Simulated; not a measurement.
# InSb: response to strain and stress

Consider InSb in the rock salt structure (space group Fm-3m, No. 225; a = 6.0880 Å). Axes: x, y, z lie along the cube axes.

Atoms relax in every strained cell; under biaxial strain the out-of-plane vector relaxes, under stress the whole cell.

Method: Kohn–Sham DFT with the r2SCAN functional, run with PAW and 500 eV plane waves, no SOC.

Notes on the quantities. energy relative to the base: free energy F.

```json
[
 {"variant": "base", "volume per atom": "28.21 Å³", "pressure": "0.0 GPa", "space group": "Fm-3m (No. 225)", "energy relative to the base": "0 meV/atom"},
 {"variant": "biaxial strain +3.01 %, plane normal [001]", "volume per atom": "29.59 Å³", "pressure": "-2.1 GPa", "space group": "I4/mmm (No. 139)", "energy relative to the base": "+18 meV/atom"},
 {"variant": "biaxial strain +4.18 %, plane normal [001]", "volume per atom": "30.15 Å³", "pressure": "___", "space group": "I4/mmm (No. 139)", "energy relative to the base": "+34 meV/atom"},
 {"variant": "uniaxial strain ε_zz = −4.21 %", "volume per atom": "27.02 Å³", "pressure": "2.9 GPa", "space group": "I4/mmm (No. 139)", "energy relative to the base": "___"},
 {"variant": "tensor shear ε_xy = +2.01 %", "volume per atom": "28.19 Å³", "pressure": "0.0 GPa", "space group": "Immm (No. 71)", "energy relative to the base": "___"}
]
```

Question: Some entries are withheld; estimate them.

Answer: 
- biaxial strain +4.18 %, plane normal [001], pressure: -2.7 GPa
- uniaxial strain ε_zz = −4.21 %, energy relative to the base: +22 meV/atom
- tensor shear ε_xy = +2.01 %, energy relative to the base: +1.1 meV/atom

No symmetry-breaking start was tried, so stability is untested. The rock salt cell is hypothetical at zero pressure: at ambient pressure InSb has the zinc blende structure.
